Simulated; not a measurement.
Adsorption energy and surface dipole of H on the 1x1 (0001) surface of beta Si3N4 (cut with top plane 4 N + 3 Si), one in a 1x1 cell, started at the site 'over Si at depth 1.6 Å', worked from the runs' numbers; total energies count from the potentials' own zero.

Host crystal: beta Si3N4, with a band gap (PBE, scalar-relativistic without spin-orbit coupling).

Computed with PBE (plane waves to 420 eV, PAW).

Model: 43-atom slab, 7.8 Å thick at the start under the adsorbate (thin: gaps and levels are the slab's own), 3x3x1 mesh, Fermi-Dirac 0.01 eV, dipole correction, 21 atoms held, the rest relaxed; no symmetry held; spin-polarised, ending with about 1.0 μB a cell; orders that need a larger cell were not tried, no spin-orbit, no U, no dispersion correction. At the end it is bonded to N. In PBE it is, or lies within 0.03 eV of, the lowest of the starts that converged.

```csv
quantity,value
slab with the adsorbate,-20705.490 eV
"clean slab, same cell and mesh",-20688.709 eV
"reference, ½ H2(g)",-15.872 eV
area of the cell,50.86 Å²
change of the step from the bottom to the top vacuum level,-0.470 eV
```

Q: What is the adsorption energy against this reference?

A: E(slab + adsorbate) − E(slab) − E(reference) = -0.91 eV, so in this state the adsorbate is more stable than in the reference, at a coverage of 1.97 a nm².

Q: What dipole does adsorption add to the slab along the outward normal (Helmholtz relation, ε₀ = 0.005526 e/(V·Å))?

A: p = −ε₀·A·ΔV = 0.132 e·Å = 0.63 D; its positive end points to the vacuum, which lowers the vacuum level.
